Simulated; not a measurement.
Base system: Nb in the bcc (W type) structure (space group Im-3m, No. 229; a = 3.3115 Å; relaxed with 0.1 eV smearing). Axes: x, y, z lie along the cube axes.

Method: PBE (plane waves to 420 eV, PAW, no SOC).

It is then changed as follows: uniaxial strain ε_zz = +1.50 %, all other strain components held at zero; the atoms relax in the strained cell.

Problem. Predict the stress tensor and what it implies for the stiffness.

Solution. Stress of the strained cell less that of the base (GPa, compression positive):
```
   -1.9     0.0     0.0
    0.0    -1.9     0.0
    0.0     0.0    -3.5
```

Then −Δσ_ii/ε with ε = 0.0150 gives secant stiffness values (nonlinear terms included at this strain): C33 ≈ 235 GPa, C13 ≈ 126 GPa and C23 ≈ 126 GPa.

Whether these cells are dynamically stable was not tested. The final runs are not spin-polarised.

The program is a first-principles code.
